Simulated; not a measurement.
Step 5 of the relaxation of Ta interstitial in epsilon TaN, charge 0: positions (Å) and forces (eV/Å). These are PBE, PAW (plane waves to 420 eV) values and carry that method's errors. 4×4×4 Γ-centred k-points, no spin polarisation. The relaxation began from host sites. No random moves were made, so the site's symmetry is held. Other starts of this defect can end lower.

```
73
Lattice="10.4545 0.0000 0.0000 -5.2273 9.0539 0.0000 0.0000 0.0000 8.7642" Properties=species:S:1:pos:R:3:forces:R:3 pbc="T T T"
Ta     0.0206    -0.0356    -0.0019   -0.2092    0.3623   -0.0399
Ta     0.3389     2.8982     1.4607    0.4931   -0.0932    0.0000
Ta     2.7215     1.5145     1.4607   -0.1651    0.0569    0.0000
N     -0.9963     1.7257     0.0420   -0.0435    0.0753   -0.1800
N      2.0858     0.0571    -0.0087   -0.0190   -0.0854    0.0157
N      1.6932     2.7332    -0.0978    0.0009    0.0169    0.0149
Ta     0.0206    -0.0356     2.9233   -0.2092    0.3623    0.0399
Ta     0.0333     2.9810     4.3827   -0.1006   -0.1597   -0.1522
Ta     2.6812     1.5282     4.3982   -0.0139    0.0325    0.0905
N     -0.9963     1.7257     2.8794   -0.0435    0.0753    0.1800
N      2.0858     0.0571     2.9302   -0.0190   -0.0854   -0.0157
N      1.6932     2.7332     3.0192    0.0009    0.0169   -0.0149
Ta    -0.0018     0.0031     5.8428    0.0358   -0.0621    0.0000
Ta     0.0333     2.9810     7.3029   -0.1006   -0.1597    0.1522
Ta     2.6812     1.5282     7.2874   -0.0139    0.0325   -0.0905
N     -1.0169     1.7614     5.8428    0.0013   -0.0023    0.0000
N      2.0629     0.0541     5.8428   -0.0431   -0.0699    0.0000
N      1.6249     2.7544     5.8428   -0.0045    0.0231    0.0000
Ta    -2.7908     4.8339    -0.4198    0.4286   -0.7423    0.0844
Ta    -2.6382     7.6023     1.4607    0.2354    0.1001    0.0000
Ta    -0.0180     5.9930     1.4607   -0.1312   -0.1071    0.0000
N     -3.7648     6.5209    -0.0259    0.0706   -0.1222    0.1035
N     -0.5933     4.4464     0.0282   -0.3965    0.2117   -0.1845
N     -1.0576     7.2481     0.0007   -0.0455    0.0315    0.0640
Ta    -2.7908     4.8339     3.3412    0.4286   -0.7423   -0.0844
Ta    -2.6322     7.6298     4.3940    0.1593    0.0643    0.2225
Ta    -0.0395     5.9909     4.3753   -0.1366    0.0229   -0.0539
N     -3.7648     6.5209     2.9474    0.0706   -0.1222   -0.1035
N     -0.5933     4.4464     2.8932   -0.3965    0.2117    0.1845
N     -1.0576     7.2481     2.9207   -0.0455    0.0315   -0.0640
Ta    -2.6150     4.5293     5.8428   -0.4228    0.7324    0.0000
Ta    -2.6322     7.6298     7.2916    0.1593    0.0643   -0.2225
Ta    -0.0395     5.9909     7.3104   -0.1366    0.0229    0.0539
N     -3.6869     6.3859     5.8428    0.0631   -0.1093    0.0000
N     -0.5573     4.4809     5.8428    0.0540   -0.1157    0.0000
N     -1.0376     7.2625     5.8428   -0.0485    0.0231    0.0000
Ta     5.2122    -0.0359    -0.0102   -0.0549   -0.1707   -0.0225
Ta     5.2735     3.0121     1.4607    0.1583    0.0601    0.0000
Ta     7.7752     1.1556     1.4607   -0.1658   -0.4736    0.0000
N      4.2683     1.7793    -0.0102    0.0816    0.0887    0.0207
N      7.2409    -0.0998    -0.0978   -0.0151    0.0077    0.0149
N      6.9005     2.7370     0.0282    0.0149    0.4492   -0.1845
Ta     5.2122    -0.0359     2.9316   -0.0549   -0.1707    0.0225
Ta     5.2861     3.0296     4.3753    0.0484    0.1298   -0.0539
Ta     7.8563     1.4616     4.3827    0.1886    0.0073   -0.1522
N      4.2683     1.7793     2.9316    0.0816    0.0887   -0.0207
N      7.2409    -0.0998     3.0192   -0.0151    0.0077   -0.0149
N      6.9005     2.7370     2.8932    0.0149    0.4492    0.1845
Ta     5.2214    -0.0200     5.8428   -0.0485   -0.0355    0.0000
Ta     5.2861     3.0296     7.3104    0.0484    0.1298    0.0539
Ta     7.8563     1.4616     7.3029    0.1886    0.0073    0.1522
N      4.2554     1.7893     5.8428    0.0479   -0.0145    0.0000
N      7.2567    -0.0300     5.8428   -0.0177    0.0155    0.0000
N      6.8526     2.7231     5.8428    0.0732   -0.1046    0.0000
Ta     2.6522     4.5221    -0.0102    0.1753   -0.0378   -0.0225
Ta     2.5549     7.4542     1.4607    0.0333    0.1715    0.0000
Ta     5.1898     6.0859     1.4607   -0.2044   -0.1538    0.0000
N      1.5522     6.2471    -0.0102   -0.1176   -0.0263    0.0207
N      4.7063     4.5400     0.0007   -0.0046    0.0552    0.0640
N      4.1349     7.2761    -0.0087    0.0835   -0.0262    0.0157
Ta     2.6522     4.5221     2.9316    0.1753   -0.0378    0.0225
Ta     2.5632     7.4961     4.3982   -0.0212    0.0283    0.0905
Ta     5.1630     6.0945     4.3940   -0.1353   -0.1058    0.2225
N      1.5522     6.2471     2.9316   -0.1176   -0.0263   -0.0207
N      4.7063     4.5400     2.9207   -0.0046    0.0552   -0.0640
N      4.1349     7.2761     2.9302    0.0835   -0.0262   -0.0157
Ta     2.6338     4.5220     5.8428    0.0551    0.0243    0.0000
Ta     2.5632     7.4961     7.2874   -0.0212    0.0283   -0.0905
Ta     5.1630     6.0945     7.2916   -0.1353   -0.1058   -0.2225
N      1.5500     6.2633     5.8428   -0.0114   -0.0487    0.0000
N      4.6838     4.5298     5.8428    0.0043    0.0535    0.0000
N      4.1489     7.2944     5.8428    0.0821    0.0024    0.0000
Ta    -2.0524     3.5548     1.4607    0.0507   -0.0878    0.0000
```

The cell's energy here lies 0.16 eV above the relaxed end, reached after 9 steps.
